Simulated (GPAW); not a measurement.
Troubleshooting GPAW: a failed run on HfN (F-43m, 2 atoms in the cell). The aim is a self-consistent single point with DFT LDA (Perdew-Wang 92), plane waves, GPAW PAW datasets LDA (gpaw-data 1.0.1).

Cell that was meant: a = 3.4716 Å, b = 3.4716 Å, c = 3.4716 Å, α = 60.00°, β = 60.00°, γ = 60.00°.

Part of the input:

```python
                         [3.682230, 3.682230, 3.682230]],
              pbc=True)

calc = GPAW(mode={'name': 'pw', 'ecut': 40},
            xc='LDA',
            kpts={'size': (12, 12, 12), 'gamma': True},
            occupations={'name': 'methfessel-paxton', 'width': 0.272, 'order': 0},
```

Output (repeated stretches shortened):

```
Input parameters:
  kpts: {gamma: True,
         size: (12, 12, 12)}
  maxiter: 150
  mode: {ecut: 40,
         name: pw}
  nbands: -6
  occupations: {name: methfessel-paxton,
                order: 0,
                width: 0.272}
  symmetry: {symmorphic: False,
             tolerance: 0.0005}

species:
  Hf:
    name: Hafnium
    Z: 72.0
    valence: 12
   [... lines left out ...]
   [... 7 lines left out ...]
          ...
  71:     0.50000000    0.50000000    0.50000000          4/1728

Wave functions: Plane wave expansion
  Cutoff energy: 40.000 eV
  Number of coefficients (min, max): 14, 22
  Pulay-stress correction: 0.000000 eV/Ang^3 (de/decut=0.000000)

Occupation numbers: Methfessel-Paxton:
  width: 0.2720  # eV
  order: 0

Eigensolver

Densities:
  Coarse grid: 6*6*6 grid
  Fine grid: 12*12*12 grid
  Total Charge: 0.000000

Density mixing:
  Method: separate
  Backend: pulay
  Linear mixing parameter: 0.05
  old densities: 5
  Damping of long wavelength oscillations: 50

Hamiltonian:
  XC and Coulomb potentials evaluated on a 12*12*12 grid
  External potential:
    NoExternalPotential

Number of atoms: 2
Number of atomic orbitals: 17
Number of bands in calculation: 14
Number of valence electrons: 17
Bands to converge: occupied

Density initialized from atomic densities
  14 bands from LCAO basis set

Atomic positions and initial magnetic moments

Positions:
   0 Hf     0.000000    0.000000    0.000000    ( 0.0000,  0.0000,  0.0000)
   1 N      3.682230    3.682230    3.682230    ( 0.0000,  0.0000,  0.0000)

Unit cell:
           periodic     x           y           z      points  spacing
  1. axis:    yes    0.000000    2.454820    2.454820     6     0.4724
  2. axis:    yes    2.454820    0.000000    2.454820     6     0.4724
  3. axis:    yes    2.454820    2.454820    0.000000     6     0.4724

  Lengths:   3.471640   3.471640   3.471640
  Angles:   60.000000  60.000000  60.000000

Effective grid spacing dv^(1/3) = 0.5155

Traceback (most recent call last):
   [... frames left out ...]
numpy.linalg.LinAlgError: The leading minor of order 16 of B is not positive definite. The factorization of B could not be completed and no eigenvalues or eigenvectors were computed.

The above exception was the direct cause of the following exception:

Traceback (most recent call last):
   [... frames left out ...]
ValueError: Too few plane waves or grid points
```

Task: From the messages shown, name the fault and mend the input.

Result: The fault is an energy in the wrong unit; here the program stops on it instead of giving results. GPAW reads ecut in eV, and 40 eV leaves too few plane waves; a value of 40 would be of a usual size in rydberg or hartree. To fix it, give a cutoff in eV that is high enough for these datasets. The program stopped with an error.

An input that runs soundly differs in these lines (not the only fix; some lines may just follow from the change or write a value another way):
```diff
-calc = GPAW(mode={'name': 'pw', 'ecut': 40},
+calc = GPAW(mode={'name': 'pw', 'ecut': 900},
```

With that input, the run converged in 15 iterations: free energy E − TS (from the program's reference atoms) -20.6812 eV; Fermi level (on the code's own zero) 9.71 eV (DFT LDA (Perdew-Wang 92), plane waves, GPAW PAW datasets LDA (gpaw-data 1.0.1)).

On the sound input: the cell is a hypothetical zincblende form of HfN (the known compound has the rock-salt structure), taken from a database of computed structures without a prior relaxation at this level. Spin-orbit coupling is off.
